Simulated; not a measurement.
Model: MgO(100), 3x3 primitive surface cells, 3 layers, lowest layer fixed; cell 8.9 x 8.9 Å; about 4 Å thick over the host's atoms, 18 atoms held. The numbers are results of PBE-D3(BJ) (plane waves to 420 eV, PAW), not measurements. k mesh 1 x 1 x 1. The slab states were run without spin polarisation. Slab thickness, cell and mesh are as stated and are not converged limits. No zero-point or entropy terms are included. Each state was relaxed from one prepared geometry.

One H2O a cell is brought to MgO(100). Relaxed result near the molecule:

| atom | x (Å) | y (Å) | z (Å) |
|---|---|---|---|
| O(1) | 1.462 | 1.452 | 5.339 |
| Mg(6) | -0.017 | 2.978 | 5.209 |
| O(7) | 1.480 | 4.464 | 5.288 |
| Mg(18) | 2.994 | -0.021 | 5.229 |
| O(19) | 4.478 | 1.469 | 5.255 |
| Mg(24) | 3.035 | 2.997 | 5.333 |
| O(a0) | 2.501 | 2.598 | 7.463 |
| H(a1) | 1.894 | 2.007 | 6.912 |
| H(a2) | 1.957 | 3.369 | 7.694 |

### Question
What is the adsorption energy against the free H2O and the slab before, and how much of it is dispersion?

### Answer
-0.63 eV (negative: bound); the D3 term gives -0.21 eV of it. Bonds to the surface: Mg(24)-O(a0) 2.23 Å.
